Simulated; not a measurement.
**LaAlO3: response to strain**

Take LaAlO₃ in the cubic perovskite structure (space group Pm-3m, No. 221; a = 3.812 Å) as the base. Axes: x, y, z lie along the cube axes.

Strains are applied to the cell and any free atomic positions relax; under biaxial strain the out-of-plane vector relaxes too.

Method: Kohn–Sham DFT with the PBE functional, run with PAW and 420 eV plane waves, no SOC, earlier PAW set.

Notes on the quantities. energy relative to the base: free energy F.

| change | volume per atom | band gap | gap character | energy relative to the base | space group |
|---|---|---|---|---|---|
| base | 11.08 Å³ | 3.50 eV | indirect, R → Γ | 0 meV/atom | Pm-3m (No. 221) |
| biaxial strain −3.45 %, plane normal [001], relaxed out of plane | 10.62 Å³ | 2.75 eV | indirect, M → Γ | +33 meV/atom | P4/mmm (No. 123) |
| biaxial strain +1.87 %, plane normal [110], relaxed out of plane | 11.39 Å³ | 3.26 eV | indirect, T → Γ | +9.8 meV/atom | Cmmm (No. 65) |
| biaxial strain −4.74 %, plane normal [111], relaxed out of plane | 10.30 Å³ | 3.35 eV | direct at Γ | +77 meV/atom | R-3m (No. 166) |
| isotropic strain +3.51 % | 12.29 Å³ | 3.31 eV | indirect, R → Γ | +66 meV/atom | Pm-3m (No. 221) |
| isotropic strain +5.51 % | 13.01 Å³ | 3.20 eV | indirect, R → Γ | +152 meV/atom | Pm-3m (No. 221) |
| uniaxial strain ε_zz = +3.76 % | 11.50 Å³ | 2.99 eV | indirect, A → Γ | +14 meV/atom | P4/mmm (No. 123) |

Stability against distortions was not tested. Many cubic perovskites are stable only at high temperature; tilts and polar distortions were not tested. Labels are those of the standard path for the cell's own space group.
